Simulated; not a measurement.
Base system: LiH in the rock salt structure (space group Fm-3m, No. 225; a = 4.007 Å). Axes: x, y, z lie along the cube axes.

Method: Kohn–Sham DFT with the PBE functional, run with PAW and 420 eV plane waves, without spin-orbit coupling.

For the base:

- Band gap = 2.98 eV

Perturbation: a free-standing slab of 4 layers (8 atoms, 2 a layer) is cut normal to the z axis, with 15 Å of vacuum and the in-plane cell held at bulk.

Q: How does this affect the band gap?

A: The band gap drops by 0.637 eV, from 2.98 eV to 2.35 eV.

Q: What happens to the change of the spacing d23 from its bulk value of 2.004 Å?

A: The change of the spacing d23 from its bulk value of 2.004 Å amounts to -0.4 %.

Whether these cells are dynamically stable was not tested.
